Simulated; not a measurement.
Start of a relaxation of Co, three planes-slab on hcp Re, six planes-slab (a run towards one local minimum of the spacing) (facing atoms over hollows or bridges; layers strained to one cell; started ferromagnetic):

```
CELL_PARAMETERS angstrom
      2.74271     0.00000     0.00000
     -1.37136     2.37526     0.00000
      0.00000     0.00000    35.29000
ATOMIC_POSITIONS crystal
  Re 0.33333 0.66666 0.25503
  Re 0.66667 0.33333 0.31760
  Re 0.33333 0.66666 0.38016
  Re 0.66667 0.33333 0.44273
  Re 0.33333 0.66666 0.50530
  Re 0.66667 0.33333 0.56787
  Co 0.00000 0.00000 0.63162
  Co 0.33333 0.66666 0.68830
  Co 0.00000 0.00000 0.74497
```
Starting moments (μB, in the order of the record's atoms Re Re Re Re Re Re Co Co Co): 0.0 0.0 0.0 0.0 0.0 0.0 1.7 1.7 1.7.

These are PBE+D3(BJ) (plane waves to 420 eV, PAW) values and carry that method's errors. No spin–orbit coupling. Its k-point mesh 18×18×1, Fermi–Dirac width 0.05 eV. A dipole correction is on.

Held fixed: the whole cell; x and y of atoms 8, 9 are held; free forces relaxed under 0.012 eV/Å.

**Question.** What does it relax into, and how much energy is released?

**Answer.** The energy falls by 0.340 eV, and the end has space group P3m1, which the start had and the run cannot lower; the largest move of an atom within the cell is 0.354 Å (Co9).

```
CELL_PARAMETERS angstrom
      2.74271     0.00000     0.00000
     -1.37136     2.37526     0.00000
      0.00000     0.00000    35.29000
ATOMIC_POSITIONS crystal
  Re 0.33333 0.66667 0.25753
  Re 0.66667 0.33333 0.31753
  Re 0.33333 0.66667 0.38285
  Re 0.66667 0.33333 0.44485
  Re 0.33333 0.66667 0.50927
  Re 0.66667 0.33333 0.57178
  Co 0.00000 0.00000 0.63065
  Co 0.33333 0.66667 0.68418
  Co 0.00000 0.00000 0.73494
```
Starting moments (μB, in the order of the record's atoms Re Re Re Re Re Re Co Co Co): 0.0 0.0 0.0 0.0 0.0 0.0 1.7 1.7 1.7.
